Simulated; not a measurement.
Start of a relaxation of Co, three planes-slab on fcc Pt, six planes-slab (a run towards one local minimum of the spacing) (facing atoms over hollows or bridges; layers strained to one cell; started ferromagnetic):

```xyz
9
Lattice="2.7245 0.0000 0.0000 -1.3623 2.3595 0.0000 0.0000 0.0000 35.5990" Properties=species:S:1:pos:R:3 pbc="T T T"
Pt     0.0000     1.5730     9.0000
Pt     1.3623     0.7865    11.2699
Pt     0.0000     0.0000    13.5398
Pt     0.0000     1.5730    15.8096
Pt     1.3623     0.7865    18.0795
Pt     0.0000     0.0000    20.3494
Co     0.0000     1.5730    22.5994
Co     0.0000     0.0000    24.5994
Co     0.0000     1.5730    26.5994
```
Starting moments (μB, in the order of the record's atoms Pt Pt Pt Pt Pt Pt Co Co Co): 0.0 0.0 0.0 0.0 0.0 0.0 1.7 1.7 1.7.

Method: PBE+D3(BJ) (plane waves to 420 eV, PAW). Scalar-relativistic, without spin–orbit coupling. Its k-point mesh 18×18×1, Fermi–Dirac width 0.05 eV. A dipole correction is on.

Held fixed: the whole cell; x and y of atoms 8, 9 are held; free forces relaxed under 0.012 eV/Å.

Q: What does it relax into, and how much energy is released?

A: The energy falls by 0.352 eV, and the end has space group P3m1, which the start had and the run cannot lower; the largest move of an atom within the cell is 0.272 Å (Co9).

```xyz
9
Lattice="2.7245 0.0000 0.0000 -1.3623 2.3595 0.0000 0.0000 0.0000 35.5990" Properties=species:S:1:pos:R:3 pbc="T T T"
Pt     0.0000     1.5730     8.8781
Pt     1.3623     0.7865    11.2359
Pt     0.0000     0.0000    13.5583
Pt     0.0000     1.5730    15.8807
Pt     1.3623     0.7865    18.2177
Pt     0.0000     0.0000    20.5819
Co     0.0000     1.5730    22.6489
Co     0.0000     0.0000    24.5173
Co     0.0000     1.5730    26.3276
```
Starting moments (μB, in the order of the record's atoms Pt Pt Pt Pt Pt Pt Co Co Co): 0.0 0.0 0.0 0.0 0.0 0.0 1.7 1.7 1.7.
